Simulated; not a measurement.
Functionals compared on NH2 on the 1x1 (111) surface of fcc Pt, one in a 2x2 cell, started at the site 'bridge Pt-Pt (span 2.8 Å)', in the program (plane waves, PAW). The structure was relaxed with PBE; the other rows are single points on it, each with its references at the same level. Cutoff 420 eV.

Model: 19-atom slab, 6.9 Å thick at the start under the adsorbate (thin: gaps and levels are the slab's own), 6x6x1 mesh, Fermi-Dirac 0.1 eV, dipole correction, 8 atoms held, the rest relaxed; no symmetry held; no spin, no spin-orbit, no U, no dispersion correction. At the end it is bonded to 2 Pt. In PBE it is, or lies within 0.03 eV of, the lowest of the starts that converged. These notes are the PBE run's. Adsorption energies are against NH3(g) − ½ H2(g). A negative adsorption energy means that the adsorbate is more stable on the surface than in its reference.

```
functional  adsorption energy (eV)  work function of the top face (eV)  change of the work function (eV)  rough cost of the single point
----------  ----------------------  ----------------------------------  --------------------------------  ------------------------------
PBE                           0.31                                3.56                             -2.12                               –
RPBE                          0.59                                3.44                             -2.07          roughly 5 core-minutes
```

The program is an electronic-structure code.
